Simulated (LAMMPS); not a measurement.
Size series of Si (diamond structure), shape sphere, heated in steps at 2.5e+12 K/s, fast enough to overshoot.

Computed with classical MD, pair style tersoff, file SiCGe.tersoff (SiCGe.tersoff-Si(D)-Ge), run in LAMMPS.

```tsv
atoms	melting temperature
87	-
175	-
705	about 2400 K (steps of 51 K)
1683	about 2510 K (steps of 51 K)
```

Caution (rows 87; 175): the potential energy dips on heating as the particle rearranges, so no melting point is read from it.
